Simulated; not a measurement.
**O vacancy in metastable Nb2O5 (C2/c)**

All values below come from PBE, PAW (plane waves to 420 eV). The supercell holds 112 host sites (1×2×2 repeats of a cell of 28 atoms), with a 2×2×2 shifted k-point sampling for the final energies. Site at the start: the O(2) site. Charged cells carry a point-charge image correction with potential alignment at far atoms. Dielectric constants: PBE linear response of the host. Finite-size and sampling errors can reach tenths of an eV here.  Spin–orbit coupling is left out. Each state is the lowest found from its start.

Formation energies E_f are given with the Fermi level at the valence-band maximum. Chemical conditions: Nb-rich (Δμ(O) = -3.71 eV; only phases computed here count, gases as isolated molecules at 0 K); O-rich (Δμ(O) = 0.00 eV; only phases computed here count, gases as isolated molecules at 0 K). Reference phases: O: O2 molecule in a box; Nb: bcc Nb. The lower oxides NbO2 and NbO aren't counted. They would form before the Nb-rich limit is reached, so this limit is more reducing than Nb2O5 can bear, and E_f there is too low.

Charges with a result: +2, +1, 0, −1. Others weren't obtained, and one of them could lie lower, also by skipping a charge.

```
charge         moment (μB)  largest move off a lattice site (Å)  image correction with alignment (eV)  E_f, Nb-rich (eV)  E_f, O-rich (eV)
------  ------------------  -----------------------------------  ------------------------------------  -----------------  ----------------
+2      not spin-polarised                                 0.45                                  0.04              -4.08             -0.37
+1*               quenched                                 0.45                                     –                  –                 –
0*      not spin-polarised                                 0.48                                     –                  –                 –
−1*               quenched                                 0.50                                     –                  –                 –
```

* At this level the carrier isn't localised at the defect: at charge +1 electrons occupy the conduction band; at charge 0 electrons occupy the conduction band; at charge −1 electrons occupy the conduction band. This cell gives such a state no level. It doesn't show that the vacancy is a shallow donor, since PBE tends to spread out electrons that could localise on Nb as small polarons.

Starting moments that weren't kept: charge +1 began with 1 μB and ended with 0.0; charge −1 began with 1 μB and ended with 0.0.

Flagged in the runs: a host whose relaxation on this sampling wasn't shown to rest, a strain field that reaches the edge of the cell.

All states together cost roughly 6 core-hours.
